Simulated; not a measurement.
## Cr_Sn (orthorhombic SnSe host)

Level of theory: PBE-D3(BJ), PAW (plane waves to 420 eV). Cell: 72 sites, 1×3×3 repeats of a cell of 8 atoms; final energies on a 2×2×2 shifted mesh. Site at the start: the Sn site. Energies of charged states are corrected for periodic images (point charge plus alignment at distant sites). Dielectric constants: PBE linear response of the host. Host gap at this level: 0.42 eV. A cell of this size leaves errors of a few tenths of an eV. PBE underestimates the host's gap, which shifts levels and can delocalise carriers. Spin–orbit coupling is left out, which matters for these heavy elements, and no Hubbard U is applied to the open shells. Each state is the lowest found from its start.

```tsv
charge	moment (μB)	point group	largest move off a lattice site (Å)	image correction with alignment (eV)	above the lowest spin state (eV)
+1	3.0	Cs	0.54	-0.04	0.00
+1	3.0	Cs	0.54	-0.04	0.00
```

Point groups are those of the whole cell at tolerances of 0.03 and 0.1 Å ("near" where only the looser one holds); none is given for unsettled states.

Starting moments that weren't kept: charge +1 began with 1 μB and ended with 3.0.

No usable result was obtained for charge +2, 0, −1.

Flagged in the runs: a host whose relaxation on this sampling wasn't shown to rest, a strain field that reaches the edge of the cell.

All states together cost roughly 8 core-hours.
